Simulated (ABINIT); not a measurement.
Input and output of a self-consistent single point for GaSb3 (Fm-3m, 4 atoms in the cell) (ABINIT)

Level of theory: PBEsol, norm-conserving pseudopotentials (PseudoDojo nc-sr-04 PBEsol standard) (plane waves; ABINIT).

This input was run:

```
# GaSb3, PseudoDojo nc-sr-04 PBEsol standard
pp_dirpath "./"
pseudos "Ga.upf, Sb.upf"
acell 5.2758580447 5.2758580447 5.2758580447 Angstrom
rprim
         0.0000000000    0.7071067812    0.7071067812
         0.7071067812   -0.0000000000    0.7071067812
         0.7071067812    0.7071067812    0.0000000000
natom 4
ntypat 2
znucl 31 51
typat 1 2 2 2
xcart
         0.0000000000    0.0000000000    0.0000000000
         3.5249014159    3.5249014159    3.5249014159
        10.5747042478   10.5747042478   10.5747042478
         7.0498028319    7.0498028319    7.0498028319
ecut 1088 eV
occopt 7
tsmear 0.00499791
nband 37
kptopt 1
ngkpt 9 9 9
nshiftk 1
shiftk 0 0 0
nstep 50
toldfe 1.0e-09
prtwf 0
prtden 0
enunit 2
```

Output, abridged:

```
 Symmetries : space group Fm -3 m (#225); Bravais cF (face-center cubic)

 -outvars: echo values of preprocessed input variables --------
            acell      9.9699268205E+00  9.9699268205E+00  9.9699268205E+00 Bohr
             ecut      3.99832660E+01 Hartree
           enunit           2
              ixc     -116133
         kptrlatt        9    0    0      0    9    0      0    0    9
          kptrlen      8.97293414E+01
            natom           4
            nband          37
            ngfft          60      60      60
             nkpt          35
            nstep          50
             nsym          48
           ntypat           2
           occopt           7
            rprim      0.0000000000E+00  7.0710678120E-01  7.0710678120E-01
                       7.0710678120E-01 -0.0000000000E+00  7.0710678120E-01
                       7.0710678120E-01  7.0710678120E-01  0.0000000000E+00
          spgroup         225
           toldfe      1.00000000E-09 Hartree
           tsmear      4.99791000E-03 Hartree
            typat      1  2  2  2
             xred      0.0000000000E+00  0.0000000000E+00  0.0000000000E+00
                       2.5000000000E-01  2.5000000000E-01  2.5000000000E-01
                       7.5000000000E-01  7.5000000000E-01  7.5000000000E-01
                       5.0000000000E-01  5.0000000000E-01  5.0000000000E-01
            znucl       31.00000   51.00000

== DATASET  1 ==================================================================

 Real(R)+Recip(G) space primitive vectors, cartesian coordinates (Bohr,Bohr^-1):
 R(1)=  0.0000000  7.0498029  7.0498029  G(1)= -0.0709240  0.0709240  0.0709240
 R(2)=  7.0498029  0.0000000  7.0498029  G(2)=  0.0709240 -0.0709240  0.0709240
 R(3)=  7.0498029  7.0498029  0.0000000  G(3)=  0.0709240  0.0709240 -0.0709240
 Unit cell volume ucvol=  7.0074646E+02 bohr^3
 Angles (23,13,12)=  6.00000000E+01  6.00000000E+01  6.00000000E+01 degrees

 getcut: wavevector=  0.0000  0.0000  0.0000  ngfft=  60  60  60
         ecut(hartree)=     39.983   => boxcut(ratio)=   2.11424

12 -116133 2 -1 1902                          pspcod,pspxc,lmax,lloc,mmax
     nproj     2     2     2     0

12 -116133 3 -1 1426                          pspcod,pspxc,lmax,lloc,mmax
     nproj     2     2     2     2

   1.10076476E+04                                ecore*ucvol(ha*bohr**3)

_setup2: Arith. and geom. avg. npw (full set) are    8463.562    8463.556

--- !BeginCycle
solver: {iscf: 7, nstep: 50, nline: 4, wfoptalg: 0, }
tolerances: {toldfe: 1.00E-09, }
...

     iter   Etot(hartree)      deltaE(h)  residm     vres2
 ETOT  1  -345.06339169438    -3.451E+02 5.596E-01 6.316E+03
 ETOT  2  -347.64200143754    -2.579E+00 1.567E-01 1.116E+04
 ETOT  3  -348.43571277016    -7.937E-01 9.155E-02 1.920E+03
 ETOT  4  -348.55844653431    -1.227E-01 1.444E-01 6.004E+02
 ETOT  5  -348.58832287039    -2.988E-02 8.681E-03 2.544E+02
 ETOT  6  -348.60692924170    -1.861E-02 5.706E-03 3.546E+01
 ETOT  7  -348.60991032187    -2.981E-03 3.231E-03 4.377E-01
 ETOT  8  -348.60994336331    -3.304E-05 3.361E-03 3.346E-03
 ETOT  9  -348.60994321874     1.446E-07 5.274E-04 8.370E-03
 ETOT 10  -348.60994394226    -7.235E-07 9.811E-04 1.144E-06
 ETOT 11  -348.60994394275    -4.851E-10 1.669E-04 1.567E-07
 ETOT 12  -348.60994394275     2.331E-12 2.510E-04 1.665E-09

 At SCF step   12, etot is converged :
  for the second time, diff in etot=  2.331E-12 < toldfe=  1.000E-09

 Cartesian components of stress tensor (hartree/bohr^3)
  sigma(1 1)=  1.06200035E-04  sigma(3 2)=  0.00000000E+00
  sigma(2 2)=  1.06200035E-04  sigma(3 1)=  0.00000000E+00
  sigma(3 3)=  1.06200035E-04  sigma(2 1)=  0.00000000E+00

 ----iterations are completed or convergence reached----

 reduced coordinates (array xred) for    4 atoms
       0.000000000000      0.000000000000      0.000000000000
       0.250000000000      0.250000000000      0.250000000000
       0.750000000000      0.750000000000      0.750000000000
       0.500000000000      0.500000000000      0.500000000000
 cartesian forces (eV/Angstrom) at end:
    1     -0.00000000000000     0.00000000000000     0.00000000000000
    2      0.00000000000000     0.00000000000000    -0.00000000000000
    3     -0.00000000000000    -0.00000000000000     0.00000000000000
    4     -0.00000000000000     0.00000000000000     0.00000000000000
 frms,max,avg= 4.3849445E-29 8.4392603E-29   0.000E+00  0.000E+00  0.000E+00 e/A
 length scales=  9.969926820465  9.969926820465  9.969926820465 bohr
              =  5.275858044700  5.275858044700  5.275858044700 angstroms
 Fermi (or HOMO) energy (hartree) =   0.13476   Average Vxc (hartree)=  -0.39915
 Eigenvalues (hartree) for nkpt=  35  k points:
 kpt#   1, nband= 37, wtk=  0.00137, kpt=  0.0000  0.0000  0.0000 (reduced coord)
  -0.93710   -0.93710   -0.93710   -0.93685   -0.93685   -0.93131   -0.93131   -0.93124
  -0.93124   -0.93124   -0.93035   -0.93035   -0.93035   -0.93020   -0.93020   -0.40514
  -0.40514   -0.40514   -0.40470   -0.40470   -0.32020   -0.14371   -0.10560    0.02338
   0.04356    0.04356    0.04356    0.04976    0.04976    0.04976    0.11233    0.11233
   0.11233    0.26531    0.26531    0.38389    0.38389
      occupation numbers for kpt#   1
   2.00000    2.00000    2.00000    2.00000    2.00000    2.00000    2.00000    2.00000
   2.00000    2.00000    2.00000    2.00000    2.00000    2.00000    2.00000    2.00000
   2.00000    2.00000    2.00000    2.00000    2.00000    2.00000    2.00000    2.00000
   2.00000    2.00000    2.00000    2.00000    2.00000    2.00000    2.00000    2.00000
   2.00000    0.00000    0.00000    0.00000    0.00000
 prteigrs : prtvol=0 or 1, do not print more k-points.

 Fermi (or HOMO) energy (eV) =   3.66689   Average Vxc (eV)= -10.86142
 Eigenvalues (   eV  ) for nkpt=  35  k points:
 kpt#   1, nband= 37, wtk=  0.00137, kpt=  0.0000  0.0000  0.0000 (reduced coord)
 -25.49981  -25.49981  -25.49981  -25.49285  -25.49285  -25.34236  -25.34236  -25.34022
 -25.34022  -25.34022  -25.31612  -25.31612  -25.31612  -25.31204  -25.31204  -11.02445
 -11.02445  -11.02445  -11.01250  -11.01250   -8.71305   -3.91045   -2.87363    0.63616
   1.18546    1.18546    1.18546    1.35394    1.35394    1.35394    3.05666    3.05666
   3.05666    7.21941    7.21941   10.44621   10.44621
 prteigrs : prtvol=0 or 1, do not print more k-points.

--- !EnergyTerms
comment             : Components of total free energy in Hartree
kinetic             :  2.22340912244940E+02
hartree             :  8.07906987574350E+01
xc                  : -8.80256325144229E+01
Ewald energy        : -2.17461812861940E+02
psp_core            :  1.57084597374096E+01
local_psp           : -1.80513240008761E+02
non_local_psp       : -1.81448460639458E+02
internal            : -3.48609075284797E+02
'-kT*entropy'       : -8.68657948408947E-04
total_energy        : -3.48609943942745E+02
total_energy_eV     : -9.48615900203912E+03
band_energy         : -3.29232356830766E+01
...

-Cartesian components of stress tensor (GPa)         [Pressure= -3.1245E+00 GPa]
- sigma(1 1)=  3.12451239E+00  sigma(3 2)=  0.00000000E+00
- sigma(2 2)=  3.12451239E+00  sigma(3 1)=  0.00000000E+00
- sigma(3 3)=  3.12451239E+00  sigma(2 1)=  0.00000000E+00

 Calculation completed.
```

The run converged in 12 iterations.

The starting cell comes from a database of computed structures (which also holds hypothetical and non-ambient phases and stackings), without a prior relaxation at this level. With a pressure of about -3 GPa the cell is away from its equilibrium volume at this level. At Γ more bands are filled than the cell's 58 electrons could fill at every k-point, so bands cross the Fermi level: this structure is a metal at this level.

Cost on one core of a shared machine: roughly 6 min.
